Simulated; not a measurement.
## Ru, response to strain

The reference is Ru in the hcp (Mg type) structure (space group P6_3/mmc, No. 194; a = 2.7218 Å, c = 4.2939 Å; relaxed with 0.1 eV smearing). Axes: x lies along a and z along c of the hexagonal cell.

Strains are applied to the cell and any free atomic positions relax; under biaxial strain the out-of-plane vector relaxes too.

Levels (PAW, earlier PAW set): PBE (420 eV, no SOC); r2SCAN (500 eV, no spin-orbit coupling).

The base cell above is that of PBE; each level relaxes its own structures.

Notes on the quantities. pressure: mean of the normal stresses, compression positive.

| case | pressure, PBE | pressure, r2SCAN |
|---|---|---|
| biaxial strain −4.59 %, plane normal [001], relaxed out of plane | 26.5 GPa | 28.3 GPa |
| biaxial strain −2.48 %, plane normal [001], relaxed out of plane | 12.6 GPa | 13.5 GPa |
| biaxial strain −1.39 %, plane normal [001], relaxed out of plane | 6.6 GPa | 7.1 GPa |
| biaxial strain −0.47 %, plane normal [001], relaxed out of plane | 2.1 GPa | 2.3 GPa |
| biaxial strain −0.34 %, plane normal [001], relaxed out of plane | 1.5 GPa | 1.6 GPa |
| biaxial strain +1.38 %, plane normal [001], relaxed out of plane | -5.5 GPa | -5.9 GPa |
| isotropic strain +1.72 % | -14.1 GPa | -15.3 GPa |
| isotropic strain +5.56 % | -33.8 GPa | -36.8 GPa |
| uniaxial strain ε_xx = −1.29 % | 4.1 GPa | 4.5 GPa |
| uniaxial strain ε_yy = −5.91 % | 22.8 GPa | 24.6 GPa |
| uniaxial strain ε_yy = −0.62 % | 1.9 GPa | 2.1 GPa |
| tensor shear ε_yz = +1.56 % | 0.3 GPa | 0.3 GPa |

The two levels differ by at most about 3.0 GPa. They put the cases in the same order.

Whether these cells are dynamically stable was not tested. The final runs are not spin-polarised.
